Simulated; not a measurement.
Take ZnGeP₂ in the chalcopyrite structure (space group I-42d, No. 122; a = 5.500 Å, c = 10.845 Å) as the base. Axes: x, y, z lie along a, b, c of the conventional cell.

The values are results of PBE, scalar-relativistic without spin-orbit coupling, not measurements.

One thing is altered: every lattice vector is stretched by 1.50 %, atoms relaxed at fixed cell.

Q: Predict the stress tensor and what it implies for the stiffness.

A: Stress of the strained cell less that of the base (GPa, compression positive):
```
  -2.99    0.00    0.00
   0.00   -2.99    0.00
   0.00    0.00   -3.00
```

Then B = −ΔP/(ΔV/V₀) with ΔV/V₀ = 0.0457 gives secant stiffness values (nonlinear terms included at this strain): B (at held cell shape, above the free-shape value) ≈ 66 GPa.

As a check, the harmonic strain energy −½ V₀ Δσ:ε is 8.6 meV/atom; the computed energy rise is 9.1 meV/atom.

Whether these cells are dynamically stable was not tested.
